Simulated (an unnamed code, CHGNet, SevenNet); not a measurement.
## How the lattice parameter c of SrTiO₃ (I4/mcm, No. 140, 10 atoms in the primitive cell, c of the conventional cell; start mp-4651) moves with the method

No measured value is used here.

```tsv
level (code)	value (Å)
CHGNet 0.3.0	7.901
SevenNet-0	7.908
SevenNet-l3i5	7.907
LDA (unnamed code)	7.743
PBE (unnamed code)	7.893
PBEsol (unnamed code)	7.809
PBE-D3(BJ) (unnamed code)	7.848
r²SCAN (unnamed code)	7.829
r²SCAN+rVV10 (unnamed code)	7.811
```

At every level the cell stayed in I4/mcm, the start's symmetry, so it can be a saddle point above a distorted one. Cutoffs differ between the levels. The unnamed code's density-functional and Hartree–Fock values are scalar-relativistic unless marked +SOC, with PAW data made under PBE.

Machine-learned potentials (CHGNet 0.3.0, SevenNet-0, SevenNet-l3i5) are trained on DFT data: a solid inside that data is no test of them.

A start named mp-… is a Materials Project structure, which need not be a measured phase.

The unnamed code is a quantum-chemistry and plane-wave program.
